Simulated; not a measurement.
DFT, r2SCAN, plane waves, the program's default PAW files: TiS3 (from the phase in space group 11, mp-9920) (S6Ti2), 8 atoms, spin-polarised from a ferromagnetic start (1 μB on Ti), ending non-magnetic. Basis and mesh were picked for this test and aren't claimed converged.

```
Property                                                            Result
---------------------------------------  ---------------------------------
cell                                     5.03, 3.42, 8.97 Å; 90, 96.8, 90°
task                                                          single point
k mesh                                                               4×6×4
hamiltonian.xc                                                      r2scan
kind of files                                                          paw
scf.occupations.method                                         fermi_dirac
scf.occupations.width                                              0.05 eV
output.forces                                                         true
magnetization.spin_polarized                                          true
binding of workers (--pin)                                             off
k-point pools (--kpoint-pools)                                           1
memory maximum (--max-ram)                                            8GiB
accuracy                                                  medium (default)
basis.precision                                             auto (default)
basis.xc_grid                                                  4 (default)
scf.eigensolver.kind                                        auto (default)
scf.convergence.dr2_threshold                              1e-07 (default)
scf.lower_state_search                                     light (default)
k-points after symmetry (for each spin)                                 40
bands at the start                                                      39
electrons                                                               60
plane waves at Γ                                                      3895
cutoff (eV)                                                            500
FFT grid                                                          40×25×72
symmetry operations                                                      4
```

Settings of this run: scf.mixing.algorithm = anderson, scf.mixing.preconditioner = auto, scf.mixing.ndim = 1, scf.algorithm = auto; 4 threads.

```tsv
iteration	dr2 (eV)	Hψ
1	1.35e1	13929
2	9.64e0	4240
3	7.01e0	3151
4	5.04e0	3622
5	3.68e0	3308
6	2.71e0	3128
7	1.97e0	3489
8	1.48e0	3266
9	1.12e0	3248
10	8.50e-1	3120
11	6.51e-1	3292
12	5.02e-1	3228
13	3.88e-1	3197
14	3.03e-1	3224
…	…	…
37	7.17e-5	3128
38	4.94e-5	3120
39	3.41e-5	3120
40	2.36e-5	3120
41	1.63e-5	3120
42	1.13e-5	3120
43	7.90e-6	3120
44	5.50e-6	3120
…	…	…
65	3.64e-9	6560
66	2.59e-9	6560
67	1.88e-9	6560
68	1.34e-9	6560
69	9.56e-10	6560
70	6.83e-10	6560
71	4.89e-10	6560
72	3.50e-10	6560
```

It converged after 72 SCF iterations (all cycles of the run, searches included).

The cycle is slow. Which setting should be changed?

This is not unique; one that fits is scf.mixing.ndim = not set (20 SCF iterations (all cycles of the run, searches included)) or scf.mixing.ndim = 16 (20 SCF iterations (all cycles of the run, searches included)) or scf.mixing.ndim = 4 (21 SCF iterations (all cycles of the run, searches included)), all else kept. With more settings changed, the fewest of all runs of this system: scf.mixing.algorithm = broyden, scf.mixing.beta = 1, scf.mixing.ndim = not set (13). The first change moves the result by: energy under 0.001 meV/atom, forces (largest component) 0.0057 meV/Å, magnetization under 0.001 μB/atom, absolute magnetization under 0.001 μB/atom. Counts are of single runs.

Keys are those of the program.
